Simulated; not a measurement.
Step 3 of the relaxation of Al vacancy + 3 H in corundum, charge 0: positions (Å) and forces (eV/Å). Computed with PBE, PAW (plane waves to 420 eV). 2×2×2 Γ-centred k-points, no spin polarisation. The relaxation began from host sites, with small random moves. Other starts of this defect can end lower.

```
122
Lattice="9.6175 0.0000 0.0000 -4.8088 8.3290 0.0000 0.0000 0.0000 13.1251" Properties=species:S:1:pos:R:3:forces:R:3 pbc="T T T"
Al    -0.0003    -0.0195     4.4554    0.0091    0.2073   -0.4238
Al     0.0018     0.0087     8.4928   -0.0229   -0.0810   -0.0649
Al     0.0029    -0.0058    11.1754   -0.0206    0.0919    0.1943
Al    -0.0454     2.8191     0.2061    0.0143    0.1629    0.0458
Al    -0.0196     2.7547     4.1169    0.1387    0.1398    0.1708
Al     0.0042     2.7756     6.7956   -0.0322   -0.0350   -0.0855
Al    -0.0035     2.7769    10.6738    0.0683   -0.0500   -0.0765
Al     2.4488     1.3577     2.4913   -0.0416    0.1105    0.0237
Al     2.3828     1.3807     6.2886    0.1099   -0.0027    0.1024
Al     2.4093     1.3922     8.9804    0.0167   -0.0540   -0.0341
Al     2.4158     1.3914    12.8659    0.4093   -0.0481   -0.0523
O     -0.7737     1.3289     3.2811    0.0913   -0.1995    0.1376
O     -1.6691     2.8855     9.8432    0.0149    0.0325    0.0069
O     -0.7308     1.5027    12.0620   -0.1780   -0.1949   -0.1485
O     -1.4754     2.7936     5.4730   -0.0806    0.0327    0.0496
O      1.5466     0.0010     3.2801   -0.1187   -0.0648    0.3390
O      0.7399     1.2745     9.8439   -0.0152    0.0214    0.0801
O      0.7319     1.4955     5.4575   -0.0516    0.0522   -0.1370
O     -0.7461     4.0575    12.0114    0.1024   -0.0222    0.1496
O      1.6708     0.1108     7.6647   -0.0086    0.0690   -0.0581
O      0.9652     1.5084     1.0745   -0.2473   -0.3333    0.4516
O      1.4661     2.7752    12.0329    0.0543   -0.0031   -0.0502
O      0.7361     4.0533     5.4704   -0.0087   -0.0104   -0.0541
O      3.1448     0.1186     1.0950   -0.0839   -0.1508   -0.2065
O      1.6690     2.6636     7.6559   -0.0212   -0.0209   -0.0437
O      3.3412     0.0017     9.8409   -0.0072    0.0276    0.0490
O      1.6669     2.8868     3.2716    0.0227   -0.0824    0.0783
O      3.8754     1.3870     7.6547    0.0581    0.0259    0.0499
O      3.1496     2.6510     1.0950    0.0099    0.0048   -0.0495
Al    -2.4011     4.1652     1.9510   -0.1545    0.1425   -0.0167
Al    -2.4072     4.1814     4.6209    0.0632   -0.0401    0.1161
Al    -2.4051     4.1697     8.4903    0.0476   -0.0069   -0.0487
Al    -2.4125     4.1657    11.1677   -0.0436    0.1270   -0.0159
Al    -2.3183     6.9196     0.2094   -0.1653    0.2671   -0.0351
Al    -2.4186     6.9416     4.1313    0.2181    0.2431   -0.1429
Al    -2.4036     6.9571     6.7970   -0.0466   -0.1561   -0.0082
Al    -2.3974     6.9518    10.6748   -0.1237   -0.1654   -0.0560
Al     0.0050     5.5502     2.4400    0.0129   -0.0191   -0.0069
Al     0.0027     5.5545     6.3079   -0.0180    0.0062    0.0339
Al     0.0033     5.5548     8.9847   -0.0197   -0.0012   -0.0023
Al     0.0061     5.5420    12.8727    0.0116   -0.0372    0.0413
O     -3.1376     5.4449     3.2797   -0.1245   -0.1499   -0.0713
O     -4.0802     7.0580     9.8609    0.0945   -0.0397   -0.1221
O     -3.1343     5.6792    12.0399    0.0443   -0.2635   -0.2009
O     -3.8811     6.9566     5.4444    0.1008   -0.2158    0.1794
O     -0.9349     4.1728     3.2784   -0.0006   -0.0059   -0.0401
O     -1.6711     5.4405     9.8402    0.0454    0.0275   -0.0008
O     -1.6700     5.6761     5.4666    0.0749   -0.0700    0.0317
O     -3.1348     8.2078    12.0534   -0.0279    0.1747   -0.0363
O     -0.7295     4.2778     7.6556   -0.0387    0.0140    0.0297
O     -1.4653     5.5356     1.0800    0.1516   -0.0067    0.0130
O     -0.9099     6.9313    12.0144   -0.0741    0.0582    0.0655
O     -1.6384     8.2132     5.4902   -0.1490    0.0604   -0.0234
O      0.7348     4.2854     1.0793    0.0230   -0.0941   -0.0114
O     -0.7358     6.8229     7.6589    0.0322    0.0584    0.0006
O      0.9352     4.1658     9.8402   -0.0126   -0.0338    0.0077
O     -0.7152     7.0486     3.2772   -0.1611    0.0570    0.0403
O      1.4794     5.5615     7.6546   -0.0487   -0.0368    0.0147
O      0.7298     6.8167     1.0789   -0.0891   -0.0315   -0.0051
Al     4.8109    -0.0075     1.9457    0.3393    0.0028   -0.0004
Al     4.8138    -0.0019     4.6273    0.1274   -0.0552   -0.0227
Al     4.8161     0.0004     8.4849   -0.0201   -0.0230   -0.0119
Al     4.8213     0.0050    11.1668    0.0786   -0.0984   -0.0282
Al     4.8069     2.7761     0.2551    0.1095   -0.0284    0.0379
Al     4.8066     2.7820     4.1453    0.0646   -0.0061    0.0336
Al     4.8102     2.7730     6.8067    0.0230   -0.0105    0.0977
Al     4.8120     2.7711    10.6852    0.0410    0.0331   -0.0407
Al     7.2075     1.4321     2.4981   -0.0698   -0.0731   -0.0305
Al     7.2298     1.3846     6.2940    0.0835   -0.0964   -0.0369
Al     7.2173     1.3904     8.9780   -0.0270    0.0177   -0.0053
Al     7.1843     1.3855    12.8857    0.1109    0.2734   -0.2079
O      4.1144     1.2768     3.2855   -0.1520   -0.0135    0.0060
O      3.1416     2.8854     9.8417    0.0249    0.0100    0.0251
O      4.0896     1.4912    12.0287   -0.1412    0.0550   -0.0072
O      3.3379     2.7718     5.4712   -0.0204   -0.0347   -0.0496
O      6.2902     0.0004     3.2720   -0.0768    0.0359    0.0459
O      5.5531     1.2733     9.8426   -0.0063    0.0061   -0.0119
O      5.5509     1.5035     5.4708    0.0222    0.0143   -0.0377
O      4.0662     4.0335    12.0249    0.0715    0.0762    0.0234
O      6.4845     0.1138     7.6466   -0.0083   -0.0064    0.0335
O      5.7478     1.3862     1.0849   -0.1177    0.0190    0.0891
O      6.2850     2.7888    12.0324   -0.0548   -0.1426   -0.0148
O      5.5480     4.0546     5.4728   -0.0754    0.0018   -0.0274
O      7.8435     0.0475     1.0689    0.4104    0.1156    0.5462
O      6.4808     2.6642     7.6563   -0.0443    0.0165    0.0105
O      8.1483     0.0077     9.8448    0.0090   -0.0414    0.0464
O      6.4570     2.9182     3.2850    0.0464   -0.0552    0.0300
O      8.6877     1.3916     7.6537    0.0202    0.0134    0.0374
O      7.9425     2.6431     1.1068    0.0502    0.0611   -0.1971
Al     2.4013     4.1389     1.9575   -0.0652    0.0355   -0.1392
Al     2.3982     4.1557     4.6287   -0.0590    0.0557    0.0299
Al     2.4030     4.1676     8.4852    0.0695    0.0259   -0.0058
Al     2.4118     4.1504    11.1651   -0.1192   -0.0078   -0.0589
Al     2.3715     6.8576     0.2084    0.1047    0.1220    0.0451
Al     2.4052     6.9279     4.1176    0.2297    0.1361    0.0889
Al     2.4190     6.9445     6.7847    0.0029    0.0394    0.0469
Al     2.4143     6.9413    10.6777   -0.0365    0.0116   -0.1441
Al     4.7737     5.5492     2.4708    0.1397   -0.2286    0.2243
Al     4.8093     5.5614     6.3068    0.0908    0.1528   -0.1382
Al     4.8077     5.5583     8.9835    0.0632   -0.0289    0.0202
Al     4.8042     5.5217    12.8644   -0.0269   -0.1028   -0.1620
O      1.6691     5.4373     3.2776   -0.1180   -0.2263   -0.1014
O      0.7436     7.0535     9.8418   -0.0074    0.0234   -0.0156
O      1.6665     5.6491    12.0153    0.0109   -0.0258    0.0323
O      0.9374     6.9405     5.4652   -0.0022   -0.0150   -0.0076
O      3.8627     4.1371     3.2859    0.0827    0.1163   -0.0572
O      3.1483     5.4359     9.8416   -0.0554    0.0289    0.0473
O      3.1344     5.6473     5.4809   -0.0161   -0.0036    0.0376
O      1.6768     8.2004    12.0354   -0.0738    0.0699   -0.0556
O      4.0786     4.2775     7.6524   -0.0480   -0.0208    0.0858
O      3.3471     5.5295     1.0838   -0.0327    0.0443   -0.0666
O      3.8752     6.9336    12.0393    0.1337   -0.1098    0.0492
O      3.1646     8.2117     5.4538   -0.2681   -0.0208    0.0014
O      5.5534     4.2774     1.0938   -0.1739   -0.1289   -0.1093
O      4.0785     6.8281     7.6594   -0.0248    0.0287    0.0110
O      5.7419     4.1690     9.8441   -0.0401   -0.0147    0.0030
O      4.0362     6.9903     3.2815   -0.0492    0.1817    0.1644
O      6.2831     5.5624     7.6532    0.0038   -0.0039    0.0129
O      5.6384     6.7177     1.0761   -0.1394    0.5434    0.3707
H      0.4443     0.9386     1.6894   -0.2297    0.4689   -0.1755
H     -1.0540    -0.0842     1.7399   -0.4069   -0.4939   -0.2897
H      0.5551    -0.8047     1.5649    0.4389   -0.2079   -0.2496
```

The cell's energy here lies 0.59 eV above the relaxed end, reached after 13 steps.
